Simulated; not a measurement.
Worked example: dielectric-response calculation of CsSnI₃ (Pm-3m, 5 atoms in the cell).

Computed with PBE (plane waves, PAW).

```xyz
5
Lattice="6.2387 0.0000 0.0000 0.0000 6.2387 0.0000 0.0000 0.0000 6.2387" Properties=species:S:1:pos:R:3 pbc="T T T"
Cs     0.0000     0.0000     0.0000
Sn     3.1193     3.1193     3.1193
I      3.1193     0.0000     3.1193
I      0.0000     3.1193     3.1193
I      3.1193     3.1193     0.0000
```

Reference input (self-consistent single point, DFT, PBE, plane waves, default PAW files): basis.ecutwfc = 420 eV; kpoints.mp_grid.grid = 4 4 4; hamiltonian.xc = pbe; hamiltonian.pseudopotentials = {kind: paw} (the program's default PAW files); scf.occupations.method = fermi_dirac; scf.occupations.width = 0.05 eV. This run's input differs from it in these lines:

Input:
```diff
@@ -14,3 +14,3 @@
 kpoints:
-  mp_grid: { grid: [4, 4, 4] }
+  mp_grid: { grid: [10, 10, 10], shift: [0.5, 0.5, 0.5] }
 hamiltonian:
@@ -19,7 +19,4 @@
 scf:
-  occupations: { method: fermi_dirac, width: 0.05 }
-output:
-  forces: true
-  eigenvalues: true
-  stress: true
+  occupations: { method: fixed }
+dielectric: {}
```

Output (repeated stretches shortened):

```
SCF iter   1: F=—  HF=-34238.488037 eV  |F-HF|=—  |Δ(HF+E_count)|=         —  Δρ=4.88e-4  dr2=7.16e-4  ethr=1.77e-3  ⟨swp⟩=5.8  Hψ=11784  notcnv=0  defer=401
all-band conjugate gradients solve this SCF's bands
preconditioner: auto → Resta (q_TF=auto, 2.238 Å⁻¹)
SCF iter   2: F=—  HF=-34238.487590 eV  |F-HF|=—  |Δ(HF+E_count)|=   4.47e-4  Δρ=3.93e-4  dr2=4.19e-4  ethr=9.67e-7  ⟨swp⟩=3.5  Hψ=8538  notcnv=0  defer=449
   [... lines left out ...]
SCF iter   6: F=—  HF=-34238.487939 eV  |F-HF|=—  |Δ(HF+E_count)|=   2.85e-5  Δρ=5.09e-6  dr2=6.00e-8  ethr=1.22e-9  ⟨swp⟩=2.0  Hψ=5969  notcnv=0  defer=417
SCF iter   7: F=—  HF=-34238.487939 eV  |F-HF|=—  |Δ(HF+E_count)|=   1.79e-8  Δρ=1.79e-6  dr2=6.11e-9  ethr=8.10e-11  ⟨swp⟩=2.0  Hψ=4752  notcnv=0  defer=417
SCF iter   8: F=—  HF=-34238.487939 eV  |F-HF|=—  |Δ(HF+E_count)|=  3.20e-10  Δρ=3.02e-7  dr2=2.04e-10  ethr=8.26e-12  ⟨swp⟩=2.0  Hψ=5964  notcnv=0  defer=417
SCF iter   9: F=-34238.487939 eV  HF=-34238.487939 eV  |F-HF|=0.00e0  |Δ(HF+E_count)|=  7.28e-12  Δρ=7.26e-8  dr2=9.59e-12  ethr=1.00e-12  ⟨swp⟩=15.5  Hψ=18557  notcnv=0
SCF 1 converged in 9 iterations: F = -34238.487939 eV  dr2 = 9.59e-12
DFPT response loops at Γ: preconditioner auto → Resta (q_TF=auto, 2.238 Å⁻¹)  ε∞=8.2 (no band partly filled) …
── the response to a field inside a basis, on 12×12×12 k-points: an SCF that follows is theirs, and a resumed run solves both again ──
Crystal: 5 atoms, lattice volume = 242.814 Å³
Bands: 38, of which v1, the nominal top of the filled ones, is band 37 counted from 1 (36 counted from 0)
k-points: 56
Initial density: handed on by an earlier stage of this run
Initial wavefunctions: pseudopotential atomic-orbital guess (no wavefunctions were taken with the density)
Eigensolver: Dense (56 Hₖ)
   [... lines left out ...]
Free energy (F): -34238.487939 eV
Fermi energy:    4.709212 eV
   [... lines left out ...]
         0.00000    0.00000   -0.69005
    site 4:
        -0.69005    0.00000   -0.00000
         0.00000   -0.69005    0.00000
        -0.00000    0.00000   -5.75985
  Z* charge neutrality: 5.029e-3 e pre-enforcement
  solved inside a basis spanned on kpoints, on 12×12×12 k-points transformed towards the longest dipole …
```

The ground state converged in 9 iterations. 

Summary of the result:
| Item | Result |
|---|---|
| Free energy E − TS (on the zero of these files) | -34238.4879 eV |
| Highest filled level on the shifted k-point mesh, below the true top of the valence band at R (on the code's own zero) | 4.71 eV |
| Gap on the shifted k-point mesh, which misses the band edges at R | 0.90 eV |
| ε∞ with the response solved on 12×12×12 k-points, which may be far from converged in small-gap cells (xx, yy, zz) | 8.83, 8.83, 8.83 |
| Born charges at this mesh (mean of the diagonal, e) | Cs 1.37, Sn 5.77, I -2.38, I -2.38, I -2.38 |

The cubic structure is the high-temperature phase, held here with its ions at the ideal sites. The starting cell has typed, rounded lattice constants, without a prior relaxation at this level. Its lattice was rescaled by up to half a per cent. Spin-orbit coupling is off. The band edges of this cubic cell lie at R (½, ½, ½), which the shifted mesh does not hold, so the gap read on it is far too wide: the 4×4×4 mesh of the reference input holds R and gives 0.38 eV.

Cost on one core of a shared machine: roughly 10 min.
